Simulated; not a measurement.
What isotropic strain −1.36 % does to InP

Base system: InP in the zinc blende structure (space group F-43m, No. 216; a = 5.9598 Å).

Perturbation: every lattice vector is shortened by 1.36 %; the atoms relax in the strained cell.

All numbers come from PBE, no SOC, earlier PAW set. Settings: 10×10×10 k-points, 0.05 eV Fermi–Dirac smearing.

```tsv
quantity	base	changed	shift
volume per atom	26.46 Å³	25.40 Å³	-1.06 Å³
space group	F-43m (No. 216)	F-43m (No. 216)	–
shortest interatomic distance	4.877 bohr	4.810 bohr	-0.0663 bohr
energy relative to the base (free energy F)	0 meV/atom	+8.6 meV/atom	+8.6 meV/atom
pressure	0.00 GPa	2.69 GPa	+2.69 GPa
band gap	0.44 eV	0.66 eV	+0.22 eV
gap character	direct at Γ	direct at Γ	–
mean gap deformation potential ΔEg/Δln V	–	-5.5 eV	–
width of the top valence band	2.69 eV	2.87 eV	+0.18 eV
electron mass (principal values)	0.037 mₑ (at Γ)	0.053 mₑ (at Γ)	–
valley order (the lowest conduction-band minima on the path, energy above the VBM, named in the base's zone)	Γ 0.44 eV; L along ⟨111⟩ 1.38 eV; X along ⟨100⟩ 1.85 eV	Γ 0.66 eV; L along ⟨111⟩ 1.48 eV; X along ⟨100⟩ 1.78 eV	–
```

Final structure:

```
InP
1.0
    0.00000     2.93937     2.93937
    2.93937     0.00000     2.93937
    2.93937     2.93937     0.00000
P In
1 1
Direct
  0.75000   0.75000   0.75000
  0.00000   0.00000   0.00000
```

Effective masses come from finite differences of ±0.01 Å⁻¹. One number stands for values within 4 % of each other. Whether these cells are dynamically stable was not tested.
